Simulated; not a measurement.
Si on the 1x1 (101) surface of anatase TiO2 (cut with top plane O), one in a 2x1 cell, energies for each (39.6 Å²). Energies are against solid elemental silicon, per atom (not a free atom), without zero-point or thermal terms; each row is named by its start (#2, #3: further inequivalent places of a kind). No converged result for: 3 more starts.

Host crystal: anatase TiO2, with a band gap (PBE, scalar-relativistic without spin-orbit coupling).

These are PBE (plane waves to 420 eV, PAW) values and carry that method's errors.

Set-up: 37 atoms, 9.4 Å thick at the start under the adsorbate (thin: gaps and levels are the slab's own); mesh 3x4x1; 0.01 eV smearing; dipole correction on; 14 atoms held, the rest relaxed; each run with such symmetry as its start has; spin-polarised, no spin-orbit, no U, no dispersion correction.

A negative adsorption energy means that the adsorbate is more stable on the surface than in its reference. Starts that drift may end in the same place. Heights count from the host atoms within 0.3 Å of the top one.

```json
[
 {"starting site": "top O", "E_ads (eV)": "1.82", "height (Å)": "1.42", "nearest host atom (Å)": "O 1.64", "bonded to": "O + Ti", "change of the vacuum step (eV)": "-0.72", "lateral drift (Å)": "0.8", "moment (μB)": "0.0"},
 {"starting site": "top O #2", "E_ads (eV)": "2.47", "height (Å)": "0.97", "nearest host atom (Å)": "O 1.73", "bonded to": "O + 2 Ti", "change of the vacuum step (eV)": "-0.59", "lateral drift (Å)": "0.1", "moment (μB)": "0.0"},
 {"starting site": "over Ti at depth 0.9 Å", "E_ads (eV)": "1.82", "height (Å)": "1.42", "nearest host atom (Å)": "O 1.64", "bonded to": "O + Ti", "change of the vacuum step (eV)": "-0.74", "lateral drift (Å)": "0.8", "moment (μB)": "0.0"},
 {"starting site": "bridge O-O (span 2.8 Å)", "E_ads (eV)": "1.82", "height (Å)": "1.42", "nearest host atom (Å)": "O 1.64", "bonded to": "O + Ti", "change of the vacuum step (eV)": "-0.73", "lateral drift (Å)": "1.0", "moment (μB)": "0.0"}
]
```
